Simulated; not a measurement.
Consider a periodic stack without vacuum, rock-salt TiC (1 1 1) on corundum (0 0 1), 1 Al added to 3 surface sites at each interface (film strained to the substrate, started from cuts of the bulks and a machine-learned relaxation; slabs Al36O54 and C28Ti28Al2, which can lie off the formulas): substrate slab Al36O54, film C28Ti28Al2, surface cells [[-1, 1], [-2, -1]] and [[-2, 3], [-3, 1]], film strained by +2.7 and +2.7 %, outermost planes Al/Al and C/Ti as cut, which need not be the usual terminations and can put a slab off its formula. Its start:

```xyz
148
Lattice="8.3290 0.0000 0.0003 4.1645 7.2131 0.0006 -5.2046 -2.6028 28.8458" Properties=species:S:1:pos:R:3 pbc="T T T"
Al     8.3298     4.8124     3.0135
Al     4.1650     2.4110     3.0349
Al     0.0020     0.0023     3.0130
Al     6.9451     2.4067     1.5577
Al     2.7728     0.0017     1.5286
Al     2.7768     4.8164     1.5616
Al     1.3866     2.4054     2.7536
Al     5.5544     0.0005     2.7543
Al     5.5572     4.8176     2.7530
Al     6.9418     2.4068     4.9056
Al     2.7763     0.0010     4.9041
Al     2.7752     4.8116     4.9081
O      5.4595     3.2159     1.8793
O      1.2935     0.8172     1.8607
O      9.6187     5.6260     1.8623
O      8.3902     3.2885     1.8629
O      4.2159     0.8840     1.8721
O      4.2254     5.6914     1.8633
O      8.4220     1.6594     4.0265
O      8.4243     6.4706     4.0272
O      4.2584     4.0671     4.0315
O      2.6821     1.6590     4.0298
O     11.0120     6.4665     4.0276
O      6.8470     4.0635     4.0264
O      9.7185     3.9012     4.0282
O      5.5533     1.4966     4.0278
O      5.5536     6.3059     4.0283
O      2.8197     3.1258     1.8807
O      6.9780     0.7145     1.8644
O      6.9829     5.5257     1.8611
Al     6.9395     2.4056     7.5918
Al     2.7747     0.0007     7.5913
Al     2.7755     4.8096     7.5931
Al     1.3883     2.4059     5.3914
Al     5.5517     0.0012     5.3916
Al     5.5520     4.8109     5.3917
Al     8.3281     4.8098     7.0775
Al     4.1639     2.4053     7.0775
Al    -0.0010     0.0013     7.0767
Al     1.3862     2.4042     9.2790
Al     5.5504     0.0008     9.2797
Al     5.5510     4.8099     9.2821
O      8.2150     3.1386     6.2315
O      4.0504     0.7340     6.2318
O      4.0502     5.5433     6.2329
O      6.9374     0.9354     6.2310
O      6.9378     5.7439     6.2318
O      2.7732     3.3402     6.2327
O      7.0505     4.0788     8.4228
O      2.8865     1.6743     8.4210
O     -1.2784    -0.7299     8.4218
O      1.2694     4.0690     8.4218
O      5.4341     1.6655     8.4219
O      1.2697    -0.7396     8.4219
O      0.0033     1.4717     8.4210
O      8.3324     6.2804     8.4224
O      4.1691     3.8761     8.4229
O      5.6684     3.1431     6.2314
O      1.5036     0.7387     6.2316
O      9.8326     5.5478     6.2328
Al     1.3820     2.4047    11.9139
Al     5.5476    -0.0021    11.9153
Al     5.5473     4.8096    11.9205
Al     8.3263     4.8091     9.7602
Al     4.1622     2.4049     9.7592
Al    -0.0032     0.0004     9.7592
Al     6.9371     2.4043    11.6503
Al     2.7705    -0.0013    11.6512
Al     2.7706     4.8098    11.6505
Al     8.3257     4.8096    13.0819
Al     4.1536     2.4013    13.0599
Al    -0.0061     0.0002    13.0780
O      2.6812     3.1514    10.6285
O      6.8444     0.7466    10.6296
O      6.8456     5.5538    10.6326
O      1.3828     0.9090    10.6279
O      9.7122     5.7180    10.6293
O      5.5485     3.3131    10.6328
O      5.6450     1.5924    12.7955
O      1.4797    -0.8121    12.7971
O      1.4807     3.9965    12.7927
O     -0.0455     1.6920    12.7930
O      4.1196    -0.7115    12.7941
O      4.1177     4.0969    12.7949
O      6.8783     3.9279    12.8030
O      2.7082     1.5198    12.7923
O     -1.4515    -0.8806    12.7934
O      8.4188     3.1541    10.6304
O      4.2545     0.7497    10.6295
O      4.2551     5.5580    10.6308
C     -1.1125    -0.4011    17.3249
C      4.2501    -1.4333    17.3226
C      2.4610     3.7263    17.3327
C      5.4602     4.7012    17.2045
C     -0.5626     2.7016    17.2082
C      4.8814     1.7106    17.1923
C      1.8673     0.6298    17.3104
C      6.0310     3.0341    19.6864
C      3.0552     2.0007    19.6397
C      5.4301    -0.0520    19.6507
C      0.0835     0.9717    19.6414
C      2.4612    -1.0830    19.6402
C      3.6578     5.0971    19.6514
C      0.6750     4.0591    19.6537
C      0.6775    -0.7452    22.0938
C     -2.2994    -1.7761    22.0927
C      4.2428     3.3755    22.0999
C      7.2211     4.4092    22.1024
C      1.2715     2.3454    22.0949
C     -1.7024     1.3136    22.0992
C      3.6486     0.2863    22.0945
C     -0.5099     2.6899    24.5942
C      4.8379     1.6555    24.5934
C     -1.1085    -0.4049    24.5619
C      1.8684     0.6342    24.5872
C      4.2353    -1.4311    24.5868
C      5.4364     4.7409    24.5903
C      2.4639     3.7134    24.5876
Ti     6.6508     1.2582    18.3066
Ti     3.6840     0.3633    18.2058
Ti     1.8655     5.4405    18.2680
Ti     0.7255    -0.8105    18.2070
Ti     7.2607     4.4658    18.3115
Ti     4.1827     3.3857    18.3027
Ti     1.1880     2.3397    18.2129
Ti     5.4344     4.7464    20.7881
Ti     2.4454     3.7137    20.7787
Ti     4.8438     1.6612    20.7869
Ti    -0.5174     2.6929    20.7896
Ti     1.8662     0.6294    20.7548
Ti    -1.0944    -0.4115    20.7782
Ti     4.2473    -1.4120    20.7806
Ti     0.0831     0.9718    23.2311
Ti    -2.8925    -0.0577    23.2320
Ti     3.6492     5.0918    23.2311
Ti     2.4579    -1.0890    23.2309
Ti     0.6760     4.0653    23.2337
Ti     6.0308     3.0287    23.2402
Ti     3.0554     2.0013    23.2300
Ti     7.2195     4.4058    25.5954
Ti     4.2449     3.3748    25.5964
Ti    -1.6979     1.2986    25.6039
Ti     1.2724     2.3476    25.5957
Ti     3.6476     0.2837    25.5928
Ti     0.6734    -0.7466    25.5883
Ti    -2.3003    -1.7760    25.5847
Al     6.0487     3.0425    16.2653
Al    -1.1033    -0.5339    27.8169
```

The start was prepared with a machine-learned potential, and the result is one local minimum, with the in-plane cell held and forces under 0.04 eV/Å; the film can end far from its bulk form.

Level of theory: PBE (plane waves to 420 eV, PAW). Spin–orbit coupling is left out; the runs are not spin-polarised; PBE gaps are too small against experiment. Its k-point mesh 4×4×1, Fermi–Dirac width 0.05 eV.

Predict the relaxed interface.


| Quantity | Result |
|---|---|
| interface area | 60.1 Å² |
| period | 25.09 Å |
| heights between the nearest atoms of the two slabs at the two interfaces | 0.66 and 0.44 Å |
| Al–Ti contacts across the interfaces within 1.22 times the sum of covalent radii | 10, mean 3.15 Å |
| Al–O contacts across the interfaces within 1.22 times the sum of covalent radii | 6, mean 1.88 Å |
| Al–Al contacts across the interfaces within 1.22 times the sum of covalent radii | 5, mean 2.81 Å |
| Al–C contacts across the interfaces within 1.22 times the sum of covalent radii | 3, mean 2.05 Å |
